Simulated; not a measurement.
Defect migration in silicon: interstitial As, charge state +1. The step: a concerted move, in which Si travels most; the atom moves 1.48 Å along (0.17, -0.14, 0.15) of the unit cell; the moving atom starts with neighbours As at 2.45; 2 Si at 2.35, 2 Si at 2.57 Å and ends with As at 2.47; Si at 2.34, 2 Si at 2.63, 2 Si at 2.77, Si at 2.80 Å. A PBE band (plane-wave PAW, a 2×2×2 k-point mesh shifted by half a step, 64 host sites, 42 SCF runs with any check of the saddle's order, static, no finite-size correction) gives a forward barrier of 0.13 eV. The saddle point's order was not checked. The charge state is imposed; whether it is stable for some Fermi level was not computed. Sites that were not tried may lie lower. The start lies 0.12 eV above the step's end (PBE).

Single points at the band's start and saddle point can refine it. Rough cost of one point, in units of the band's mean SCF on the same machine:

| Level | Cost of one point |
|---|---|
| PBE, a 3×3×3 k-point mesh shifted by half a step | about 4 |
| r2SCAN at 500 eV, a 2×2×2 k-point mesh shifted by half a step | about 2 |

Q: Which of these move the barrier by more than 0.1 eV, and how far does each move it?

A: Not one does. PBE, a 3×3×3 k-point mesh shifted by half a step: 0.00 eV; r2SCAN at 500 eV, a 2×2×2 k-point mesh shifted by half a step: +0.02 eV. Each functional is compared with PBE at the same k-points.

The program is a first-principles code.
